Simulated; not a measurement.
A periodic model of amorphous Hf₁₈O₃₅:

```xyz
53
Lattice="8.5276 -0.3294 -0.2810 -0.3294 9.1458 0.0321 -0.2810 0.0321 8.8158" Properties=species:S:1:pos:R:3 pbc="T T T"
Hf     3.5043     0.2360     1.4416
Hf     6.4680     0.8396     2.3589
Hf     1.7709     5.4797     4.8470
Hf     2.9014     2.7649     7.3551
Hf     2.5162     7.9035     6.8377
Hf     2.8813     6.1023     1.1394
Hf     1.3026     1.7247     4.7072
Hf     5.2148     1.2849     5.5411
Hf     0.0179     1.6827     8.4384
Hf    -0.3869     5.5493     7.9273
Hf     7.5949     7.8477     4.9769
Hf     5.4139     4.0458     1.0970
Hf     7.0593     4.2409     4.2064
Hf    -0.1080     7.7204     2.0346
Hf     0.6648     3.7044     2.1206
Hf     5.0605     4.9780     6.6306
Hf     4.6579     7.2213     3.5530
Hf     5.7047     8.2883     7.8023
O      7.9120     1.7397     1.2051
O      0.9878     2.4228     6.6578
O      4.6234     0.1501     3.2488
O      2.6029     7.8368     0.0726
O      0.6347     3.7157     0.0267
O      3.2304     1.7370     5.3874
O      1.5080     8.6144     2.4972
O      1.8324     2.2527     2.8038
O      2.3838     1.3910    -0.0139
O      4.9275     2.8842     6.9687
O      4.3090     6.7445     7.3704
O      7.8609     8.4793     0.1929
O      8.0667     0.5356     3.8768
O      0.9130     8.8973     5.8803
O      2.0935     5.1721     2.7935
O      6.9221     0.8747     6.9943
O      5.5140     5.5533     4.6880
O      4.6934     5.6296     2.1151
O      4.9936     2.1139     1.4896
O      0.4836     3.7769     4.3923
O      6.1441     2.4093     4.0838
O      3.6445     4.3295    -0.0200
O      6.6453     7.7398     2.8625
O      7.1486     4.2009     6.2184
O      5.6086     8.4196     5.2660
O      7.1525     6.9613     6.8458
O      1.2201     6.1591     6.8079
O      5.2218     8.8215     0.8250
O      3.0216     7.0828     4.8900
O      7.2366     4.1773     2.1630
O      4.2762     0.1646     7.0964
O     -0.1249     6.4723     4.3332
O      6.1637     5.0204     8.4561
O      3.0847     4.4314     5.9902
O      0.6061     6.1638     0.9758
```

Computed with PBE, scalar-relativistic without spin-orbit coupling (plane waves to 420 eV, PAW). The usual formal charges leave 2 electrons over, so the level spacing at the Fermi energy parts defect or band states and needn't be the band gap.

The cell was made by melting and quenching with the CHGNet potential and then relaxed with DFT. O atoms were pushed apart under 1.9 Å during the dynamics, to hinder bonds among them. The hot cell started wider than the set density and was brought back towards it in steps. It is the lowest in DFT energy of 2 quenches. It is a model cell: composition and starting density were chosen by hand, and all elements were melted together. No dispersion term was used. Its density started from a set value of 9.13 and ended at 9.13 g/cm³. The quench (nominally 380 K/ps over its main leg) was far faster than any real one, so the model tends to hold more defects than a real film. One small periodic cell is one sample of the glass; other quenches scatter about these values. The volume was held where the preparation left it and the shape relaxed, at a PBE pressure of -2.5 GPa (tension). Stress components on the final sampling reach 2.6 GPa. On a 2×2×2 Γ-centred mesh force components of up to 0.19 eV/Å stay, since the relaxation ran on the zone centre alone.

Bonds are counted up to Hf-Hf 3.34 Å, Hf-O 2.50 Å, O-O 1.58 Å. Two cations that share two anions don't count as bonded, nor two that share one unless they lie closer than Hf-Hf 3.25 Å.

### Question
Give the coordination numbers, mean bond lengths and angles.

### Answer

The mean coordination of Hf by anions comes out as 5.83 (1 with 4, 2 with 5, 14 with 6, 1 with 7); one close Hf-Hf contact besides. The mean coordination of O comes out as 3.00 (2 with 2, 31 with 3, 2 with 4), the mean Hf-O bond is 2.133 Å (spread 0.089 Å, 105 counted) and the mean Hf-Hf close contact is 3.199 Å (spread 0.000 Å, 1 counted). The bond angle at Hf is mean 103.4°, spread 29.4° and the bond angle at O comes out as mean 116.0°, spread 17.2°.

### Question
Counting Hf-O bonds alone, which atoms depart from the most common coordination of their element?

### Answer
Hf2 has 7 (O19 2.06 Å, O37 2.13 Å, O46 2.16 Å, O21 2.16 Å, O31 2.23 Å, O41 2.35 Å, O39 2.35 Å); Hf6 has 5 (and a close contact to Hf17 at 3.20 Å, not counted); Hf12 has 5 (O37 2.02 Å, O36 2.02 Å, O51 2.02 Å, O40 2.11 Å, O48 2.12 Å); Hf14 has 4 (O25 1.90 Å, O30 1.98 Å, O53 2.01 Å, O41 2.12 Å; O50 at 2.62 Å just beyond); O25 has 2 (Hf14 1.90 Å, Hf1 2.10 Å); O26 has 2 (Hf15 1.98 Å, Hf7 2.05 Å); O38 has 4 (Hf13 2.11 Å, Hf3 2.18 Å, Hf7 2.23 Å, Hf15 2.28 Å); O41 has 4 (Hf14 2.12 Å, Hf17 2.17 Å, Hf11 2.32 Å, Hf2 2.35 Å).
